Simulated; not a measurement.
**A computed series for PbF2: response to strain**

The reference is PbF2 in the fluorite structure (space group Fm-3m, No. 225; a = 5.899 Å). Axes: x, y, z lie along the cube axes.

Strains are applied to the cell and any free atomic positions relax; under biaxial strain the out-of-plane vector relaxes too.

All numbers come from PBEsol, no spin-orbit coupling.

Notes on the quantities. pressure: mean of the normal stresses, compression positive; energy relative to the base: free energy F.

| case | pressure | energy relative to the base | smallest direct gap | gap character |
|---|---|---|---|---|
| base | 0.00 GPa | 0 meV/atom | 4.46 eV | indirect, W → X |
| biaxial strain +1.05 %, plane normal [110], relaxed out of plane | ___ | ___ | 4.44 eV | indirect, k = (0.300, -0.400, -0.300) in the run's primitive reciprocal basis → T |
| biaxial strain +1.80 %, plane normal [110], relaxed out of plane | -1.15 GPa | +3.3 meV/atom | 4.44 eV | indirect, F₂ → T |
| biaxial strain +2.65 %, plane normal [111], relaxed out of plane | -1.59 GPa | +6.9 meV/atom | 4.45 eV | indirect, H₂ → F |
| isotropic strain +0.80 % | -1.73 GPa | +2.3 meV/atom | 4.46 eV | indirect, W → X |
| isotropic strain +1.57 % | -3.19 GPa | +8.5 meV/atom | 4.46 eV | indirect, W → X |

Problem. Fill in the withheld entries from the trend.

Solution. 
- biaxial strain +1.05 %, plane normal [110], relaxed out of plane, pressure: -0.68 GPa
- biaxial strain +1.05 %, plane normal [110], relaxed out of plane, energy relative to the base: +1.2 meV/atom

A biaxial case was relaxed in a doubled cell and then solved in the primitive one. Spin-orbit coupling, missing from the scalar runs, can matter with Pb. Whether these cells are dynamically stable was not tested. k-point labels follow each cell's own Brillouin zone.
